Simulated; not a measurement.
Take ZrN in the rock salt structure (space group Fm-3m, No. 225; a = 4.5864 Å; relaxed with 0.1 eV smearing) as the base.

Method: r2SCAN, PAW, cutoff 500 eV, no spin-orbit coupling.

Base values:

The pressure comes out as 0.0 GPa.

One thing is altered: every lattice vector is stretched by 0.53 %; the atoms relax in the strained cell.

How does this affect the pressure and energy relative to the base?

The pressure goes from zero to -4.0 GPa; the energy grows by 2.5 meV/atom.

Whether these cells are dynamically stable was not tested. All final runs are without spin polarisation. An odd electron count without spin: ZrN.
